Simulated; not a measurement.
zinc blende MgTe, (111) cell, strained to HgSe (MgTe held in this type, which need not be the stable form; held in plane at the lattice of HgSe): strain -3.83 and -3.83 % in plane, +3.01 % along the normal after relaxing.

```yaml
crystal:
  lattice:
    - [4.42679, 0.00000, 0.00000]
    - [-2.21340, 3.83371, 0.00000]
    - [0.00000, 0.00000, 11.61455]
  atoms:
    - { symbol: Mg, position: [0.00000, 0.00000, 0.00422] }
    - { symbol: Te, position: [0.00000, 0.00000, 0.24578] }
    - { symbol: Mg, position: [0.33333, 0.66667, 0.33756] }
    - { symbol: Te, position: [0.33333, 0.66667, 0.57911] }
    - { symbol: Mg, position: [0.66667, 0.33333, 0.67089] }
    - { symbol: Te, position: [0.66667, 0.33333, 0.91244] }
```

Levels used, each named beside its values: PBE (plane waves to 420 eV, PAW); PBE with spin-orbit coupling (plane waves to 420 eV, PAW); HSE06 (plane waves to 420 eV, PAW); HSE06 with spin-orbit coupling (plane waves to 420 eV, PAW). Geometries and values that name no level are of the first. Values not marked SOC have no spin–orbit coupling. Its k-point mesh 9×9×3, Fermi–Dirac width 0.01 eV. HSE06 ran on meshes of its own (6×6×2); its edges and gaps are taken over the mesh and over extra points off it, mostly where PBE has its edges.

All levels ran on one geometry.

```json
[
 {"level": "PBE", "mesh": "9×9×3", "gap (eV)": "2.28", "valence edge over the mean potential (eV)": "-0.02", "conduction edge (eV)": "2.27"},
 {"level": "HSE06", "mesh": "6×6×2", "gap (eV)": "3.12", "valence edge over the mean potential (eV)": "-0.55", "conduction edge (eV)": "2.58"},
 {"level": "PBE+SOC", "mesh": "9×9×3", "gap (eV)": "2.01", "valence edge over the mean potential (eV)": "0.26", "conduction edge (eV)": "2.27"},
 {"level": "HSE06+SOC", "mesh": "6×6×2", "gap (eV)": "2.83", "valence edge over the mean potential (eV)": "-0.25", "conduction edge (eV)": "2.58"}
]
```
